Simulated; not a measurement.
Take AgBr in the rock salt structure (space group Fm-3m, No. 225) as the base.

```xyz
2
Lattice="0.0000 2.8922 2.8922 2.8922 0.0000 2.8922 2.8922 2.8922 0.0000" Properties=species:S:1:pos:R:3 pbc="T T T"
Ag     0.0000     0.0000     0.0000
Br     2.8922     2.8922     2.8922
```

Level of theory: r2SCAN (PAW; 500 eV plane waves; no spin-orbit coupling).

Base values:

| Item | Value |
|---|---|
| Width of the top valence band | 2.21 eV |
| Smallest direct gap | 3.20 eV |
| Electron mass | 0.22 mₑ (at Γ) |
| Volume per atom | 24.19 Å³ |

Perturbation: a hydrostatic pressure of 1.5 GPa.

Task: Estimate the effect on the width of the top valence band.

Result: The width of the top valence band rises by 0.08 eV to 2.29 eV.

Task: Estimate the effect on the smallest direct gap.

Result: The smallest direct gap rises by 0.11 eV (3.20 eV → 3.31 eV).

Task: What does the calculation give for the electron mass after the change?

Result: The electron mass is still 0.22 mₑ (at Γ).

Task: What does the calculation give for the mean gap deformation potential ΔEg/Δln V after the change?

Result: The mean gap deformation potential ΔEg/Δln V is 0.0 eV.

Task: Predict the new volume per atom.

Result: The volume per atom decreases by 0.717 Å³, from 24.19 Å³ to 23.48 Å³.

Load acts through the strain it causes; cell and atoms are relaxed under it. Masses are band curvatures over ±0.01 Å⁻¹ around the edge. Stability against distortions was not tested.
